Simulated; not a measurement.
Consider this model of amorphous Ta20Si7N23Cu. The frame is taken from the quench, at a set temperature of 300 K (mean kinetic temperature of the stretch 321 K), run with the CHGNet potential and a short-range wall. N atoms were pushed apart under 1.9 Å during the dynamics, to hinder bonds among them. The volume is set by the preparation, not predicted. It is a model cell: composition and starting density were chosen by hand, and all elements were melted together. Levels lie close to the Fermi energy in this frame, and no moments were tried. The stretch lasted under a few ps.

```yaml
crystal:
  lattice:
    - [8.45798, 0.00000, 0.00000]
    - [0.00000, 8.45798, 0.00000]
    - [0.00000, 0.00000, 8.45798]
  atoms:
    - { symbol: Ta, position: [0.70206, 0.19074, 0.53575] }
    - { symbol: Ta, position: [0.19732, 0.34037, 0.44211] }
    - { symbol: Ta, position: [0.08438, 0.21602, 0.07371] }
    - { symbol: Ta, position: [0.77394, 0.29369, 0.23149] }
    - { symbol: Ta, position: [0.02576, 0.06337, 0.36568] }
    - { symbol: Ta, position: [0.28265, 0.68413, 0.47749] }
    - { symbol: Ta, position: [0.68492, 0.84731, 0.65946] }
    - { symbol: Ta, position: [0.58481, 0.71027, 0.02360] }
    - { symbol: Ta, position: [0.01978, 0.86035, 0.65485] }
    - { symbol: Ta, position: [0.70723, 0.50333, 0.72697] }
    - { symbol: Ta, position: [0.44972, 0.41351, 0.12832] }
    - { symbol: Ta, position: [0.84789, 0.61256, 0.43606] }
    - { symbol: Ta, position: [0.40086, 0.02152, 0.34887] }
    - { symbol: Ta, position: [0.42334, 0.29324, 0.76518] }
    - { symbol: Ta, position: [0.16165, 0.50103, 0.90369] }
    - { symbol: Ta, position: [0.72182, 0.92850, 0.26407] }
    - { symbol: Ta, position: [0.98500, 0.23948, 0.73494] }
    - { symbol: Ta, position: [0.43519, 0.06219, 0.02532] }
    - { symbol: Ta, position: [0.75476, 0.07786, 0.93259] }
    - { symbol: Ta, position: [0.35252, 0.79155, 0.81657] }
    - { symbol: Si, position: [0.88915, 0.41263, 0.96346] }
    - { symbol: Si, position: [0.26833, 0.79145, 0.12909] }
    - { symbol: Si, position: [0.23210, 0.08791, 0.61968] }
    - { symbol: Si, position: [0.17813, 0.02391, 0.87724] }
    - { symbol: Si, position: [0.04376, 0.49614, 0.21594] }
    - { symbol: Si, position: [0.48872, 0.48209, 0.52776] }
    - { symbol: Si, position: [0.87574, 0.68115, 0.08702] }
    - { symbol: N, position: [0.46750, 0.86805, 0.18545] }
    - { symbol: N, position: [0.20288, 0.91824, 0.47238] }
    - { symbol: N, position: [0.39890, 0.19701, 0.53631] }
    - { symbol: N, position: [0.68700, 0.42041, 0.44995] }
    - { symbol: N, position: [0.29818, 0.29954, 0.97187] }
    - { symbol: N, position: [0.88544, 0.08061, 0.15363] }
    - { symbol: N, position: [0.59853, 0.96913, 0.47266] }
    - { symbol: N, position: [0.85565, 0.67644, 0.67636] }
    - { symbol: N, position: [0.38668, 0.49022, 0.34427] }
    - { symbol: N, position: [0.69029, 0.25461, 0.77422] }
    - { symbol: N, position: [0.22144, 0.16300, 0.25964] }
    - { symbol: N, position: [0.89727, 0.86447, 0.44043] }
    - { symbol: N, position: [0.56243, 0.91503, 0.86237] }
    - { symbol: N, position: [0.55506, 0.48910, 0.89662] }
    - { symbol: N, position: [0.33765, 0.63588, 0.01919] }
    - { symbol: N, position: [0.17242, 0.67380, 0.70448] }
    - { symbol: N, position: [0.49002, 0.68045, 0.60361] }
    - { symbol: N, position: [0.71430, 0.68814, 0.23525] }
    - { symbol: N, position: [0.17878, 0.37446, 0.68138] }
    - { symbol: N, position: [0.93440, 0.24920, 0.47853] }
    - { symbol: N, position: [0.55157, 0.19589, 0.19863] }
    - { symbol: N, position: [0.08187, 0.56275, 0.42114] }
    - { symbol: N, position: [0.84570, 0.02710, 0.71337] }
    - { symbol: Cu, position: [0.00772, 0.90793, 0.06217] }
```

These are PBE, scalar-relativistic without spin-orbit coupling (plane waves to 420 eV, PAW) values and carry that method's errors. Sampling: one k-point at (1/4, 1/4, 1/4); Fermi-Dirac width 0.1 eV; no spin polarisation. One k-point is coarse where levels lie close to the Fermi energy, as here: forces can move by some tenths of an eV/Å on a denser mesh.

### Question
What static pressure (without the ions' kinetic part) does the frame have on this sampling and cutoff?

### Answer
12.92 GPa

### Question
Give the DFT forces beside those of the CHGNet potential, and the mean absolute difference of the components.

### Answer

```csv
atom,Fx,Fy,Fz,Fx CHGNet,Fy CHGNet,Fz CHGNet
Ta1,0.08,-2.05,1.40,-0.42,-0.72,1.11
Ta2,-0.84,0.14,0.36,-0.03,0.27,-0.11
Ta3,0.39,1.65,0.45,-0.13,0.91,0.24
Ta4,1.09,1.84,0.79,0.71,0.38,0.16
Ta5,-0.58,-1.01,1.53,-0.55,-0.97,0.37
Ta6,-1.98,1.97,-0.32,-0.60,0.40,0.05
Ta7,-1.09,0.98,1.03,-0.68,-0.09,-0.27
Ta8,0.69,-0.17,0.51,0.50,-0.34,-0.18
Ta9,0.34,-1.40,0.18,0.77,-0.33,0.05
Ta10,-0.61,-2.33,1.26,0.05,-1.00,-0.24
Ta11,0.30,-0.15,-1.68,-0.01,0.05,-0.96
Ta12,0.27,0.41,-2.36,0.28,0.53,-1.19
Ta13,-0.60,1.61,0.92,-0.59,0.91,1.24
Ta14,1.12,2.24,0.14,0.49,0.77,-0.28
Ta15,1.54,0.92,-2.41,0.48,0.93,-1.17
Ta16,-0.40,-0.09,0.91,0.28,0.05,0.11
Ta17,-0.72,-0.95,-2.27,-0.23,0.00,-0.72
Ta18,-0.76,0.09,-1.42,0.09,0.55,-0.57
Ta19,-0.65,0.07,0.93,-0.21,0.13,0.23
Ta20,-1.29,-0.35,-1.76,-0.58,-0.30,-1.12
Si21,-1.94,0.08,0.47,-0.72,0.39,0.61
Si22,-1.51,0.93,1.36,-0.62,0.15,0.33
Si23,0.73,-0.48,-0.79,0.30,-0.53,-0.63
Si24,-0.56,-0.84,-0.32,-0.31,-0.71,-0.53
Si25,-0.62,0.09,-0.56,-0.34,-0.20,-0.03
Si26,1.89,-1.30,-1.03,0.45,-0.77,-0.38
Si27,0.56,-0.83,-0.23,0.15,-0.82,0.28
N28,1.28,-0.65,-0.62,0.53,-0.73,-0.58
N29,1.03,-0.28,0.89,0.42,-0.01,0.16
N30,-0.17,-0.61,0.23,0.49,-0.17,-0.13
N31,-0.80,1.16,0.79,-0.53,0.60,0.42
N32,0.69,-0.04,0.90,0.54,0.12,0.89
N33,-0.90,-0.33,0.11,-0.78,0.52,0.22
N34,0.61,0.78,0.35,0.21,0.18,0.13
N35,0.68,0.92,-0.44,0.29,0.24,0.04
N36,-0.28,0.73,0.47,0.06,0.18,0.22
N37,-0.19,0.48,-1.23,-0.27,-0.02,-0.88
N38,1.06,-0.07,0.10,0.62,0.24,0.19
N39,-0.21,-0.77,-0.71,-0.56,-0.37,-0.28
N40,0.46,0.08,-0.23,0.40,0.27,0.10
N41,-1.06,-0.12,2.15,-1.22,0.29,1.85
N42,0.21,-0.13,-0.34,-0.13,-0.38,0.34
N43,0.02,-0.31,0.52,0.28,0.24,0.42
N44,0.49,0.43,-0.06,0.39,0.10,0.45
N45,0.39,-0.63,0.42,0.08,-0.36,0.09
N46,0.92,-0.40,1.70,0.32,0.11,0.75
N47,0.25,0.61,-0.47,0.16,0.33,-0.30
N48,0.05,-0.26,0.61,-0.34,0.05,0.25
N49,-0.01,-0.10,-0.90,-0.19,-0.13,-0.35
N50,-0.19,-0.34,-0.94,0.15,-0.37,-0.31
Cu51,0.83,-1.23,-0.41,0.53,-0.55,-0.08
```
(forces in eV/Å)
Mean absolute difference 0.488 eV/Å against an r.m.s. DFT component of 0.95 eV/Å.
